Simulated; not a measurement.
A structure of (Ru,Ir) alloy cell IrRu (hexagonal close-packed start) off equilibrium:

```xyz
16
Lattice="0.0000 -4.7548 -4.3467 0.0000 4.7548 -4.3467 5.4902 0.0000 4.3467" Properties=species:S:1:pos:R:3 pbc="T T T"
Ru     1.3811    -0.8025    -3.2600
Ru     5.4817     1.5749     1.0867
Ru     5.4817    -3.1799     1.0867
Ir     4.1132    -0.7866     1.0867
Ir     2.7496     1.5908    -3.2601
Ir     2.7496    -3.1640    -3.2600
Ru     1.3811     3.9523    -3.2601
Ir     4.1132    -0.7866    -3.2600
Ru     2.7366    -1.5749    -1.0867
Ir     1.3680     0.7866    -1.0867
Ir     1.3680     0.7866    -5.4334
Ir     0.0045     3.1640    -5.4334
Ru     4.1262     0.8025    -1.0867
Ru     4.1262    -3.9523    -1.0867
Ru     2.7366     3.1799    -1.0867
Ir     0.0045    -1.5908    -5.4334
```

These are r2SCAN (plane waves to 500 eV, PAW) values and carry that method's errors. Scalar-relativistic, without spin–orbit coupling; the runs are not spin-polarised. Its k-point mesh 6×6×6, Fermi–Dirac width 0.05 eV.

Problem. What forces act on the atoms (eV/Å, in the order given), and what is the pressure?

Solution. 
| atom | Fx | Fy | Fz |
|---|---|---|---|
| Ru1 | -0.129 | 0.059 | 0.000 |
| Ru2 | 0.129 | 0.059 | 0.000 |
| Ru3 | 0.129 | 0.059 | 0.000 |
| Ir4 | 0.083 | -0.010 | 0.000 |
| Ir5 | -0.083 | -0.010 | 0.000 |
| Ir6 | -0.083 | -0.010 | 0.000 |
| Ru7 | -0.129 | 0.059 | 0.000 |
| Ir8 | 0.083 | -0.010 | 0.000 |
| Ru9 | 0.129 | -0.059 | 0.000 |
| Ir10 | 0.083 | 0.010 | 0.000 |
| Ir11 | 0.083 | 0.010 | 0.000 |
| Ir12 | -0.083 | 0.010 | 0.000 |
| Ru13 | -0.129 | -0.059 | 0.000 |
| Ru14 | -0.129 | -0.059 | 0.000 |
| Ru15 | 0.129 | -0.059 | 0.000 |
| Ir16 | -0.083 | 0.010 | 0.000 |

Pressure: -8.15 GPa.
